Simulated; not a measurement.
The parent structure is InN in the wurtzite structure (space group P6_3mc, No. 186; a = 3.547 Å, c = 5.723 Å).

The other end (x = 1) is GaN in the wurtzite structure (space group P6_3mc, No. 186): 11.37 Å³/atom, gap 2.35 eV.

All numbers come from r2SCAN (PAW; 500 eV plane waves; no spin-orbit coupling).

It is then changed as follows: Ga replaces 33.3 % of the In, ordered in a cell of 12 atoms (starting symmetry Cm) and fully relaxed.

Tabulated Pauling electronegativity and covalent radius: In 1.78, 1.42 Å; Ga 1.81, 1.22 Å.

Starting cell:

```xyz
12
Lattice="-3.4374 0.0000 0.0000 1.7187 -2.9769 -5.5450 0.0000 -5.9538 5.5450" Properties=species:S:1:pos:R:3 pbc="T T T"
In     0.0000    -7.9384     0.0125
In    -1.7187    -4.9615     0.0125
Ga     0.0000    -1.9846     0.0125
Ga    -1.7187    -6.9461     2.7850
In     0.0000    -3.9692     2.7850
In     0.0000    -3.9692    -2.7600
N      0.0000    -1.9846    -2.0908
N     -1.7187    -4.9615     3.4542
N     -1.7187    -4.9615    -2.0908
N     -1.7187    -6.9461     0.6817
N      0.0000    -3.9692     0.6817
N     -1.7187    -0.9923     0.6817
```

Problem. Estimate the effect on the deviation of the volume from the linear and mean first-shell distances.

Solution. The deviation of the volume from the linear (Vegard-type) interpolation is -0.7 %; the mean first-shell distances amounts to In–N 2.148 Å (shortest in the end compound 2.161 Å), Ga–N 1.988 Å (shortest in the end compound 1.946 Å).

Each cell is one ordered arrangement of few atoms, which overstates ordering effects compared with a random alloy. Whether these cells are dynamically stable was not tested.
